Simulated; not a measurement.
Starting structure for Pt on the 1x1 (0001) surface of corundum (cut with top plane Al), one in a 1x1 cell, started at the site 'hollow Al-O-O-O over O at depth 2.3 Å'.

Host crystal: corundum, with a band gap (PBE, scalar-relativistic without spin-orbit coupling).

```
CELL_PARAMETERS angstrom
      4.80875     0.00000     0.00000
     -2.40438     4.16450     0.00000
      0.00000     0.00000    27.50000
ATOMIC_POSITIONS crystal
  Al 0.66667 0.33333 0.37743
  O  0.65631 0.68187 0.38078
  O  0.31813 0.97443 0.38078
  O  0.02557 0.34369 0.38078
  Al 0.00000 0.00000 0.41229
  Al 0.33333 0.66667 0.42276
  O  0.31288 0.31024 0.45957
  O  0.99736 0.68712 0.45957
  O  0.68976 0.00264 0.45957
  Al 0.66667 0.33333 0.49258
  Al 0.00000 0.00000 0.50742
  O  0.97691 0.33070 0.54043
  O  0.66930 0.64621 0.54043
  O  0.35379 0.02309 0.54043
  Al 0.33333 0.66667 0.57724
  Al 0.66667 0.33333 0.58771
  O  0.64110 0.98964 0.61922
  O  0.34854 0.35890 0.61922
  O  0.01036 0.65146 0.61922
  Al 0.00000 0.00000 0.62257
  Pt 0.32055 0.99482 0.70039
```

Level of theory: PBE (plane waves to 420 eV, PAW).

Slab: 21 atoms, 6.7 Å thick at the start under the adsorbate (thin: gaps and levels are the slab's own); k 6x6x1, smearing 0.01 eV, dipole-corrected; 9 atoms held, the rest relaxed; no symmetry held; spin-polarised, no spin-orbit, no U, no dispersion correction. Held atoms (counted from 1): 1, 2, 3, 4, 5, 6, 7, 8, 9.

Question: Which atoms move most when this structure relaxes, how far, and what energy is gained?

Answer: the energy falls by 1.22 eV. The run ends with a moment of 0.0 μB a cell. At the end it is bonded to Al + O. In PBE it is, or lies within 0.03 eV of, the lowest of the starts that converged. Moves over a fifth of the largest (Å, atoms counted from 1):

```csv
atom,Δx,Δy,Δz
Pt21,-0.56,-1.44,-0.21
Al20,-0.09,0.07,0.44
```

Path of the relaxation:

| step | E − E_final (eV) | largest force component (eV/Å) |
|---|---|---|
| 1 | 1.224 | 2.196 |
| 3 | 0.574 | 0.564 |
| 5 | 0.365 | 0.202 |
| 7 | 0.315 | 0.456 |
| 9 | 0.081 | 0.419 |
| 11 | 0.011 | 0.411 |
| 13 | 0.000 | 0.048 |
| 15 | 0.000 | 0.011 |
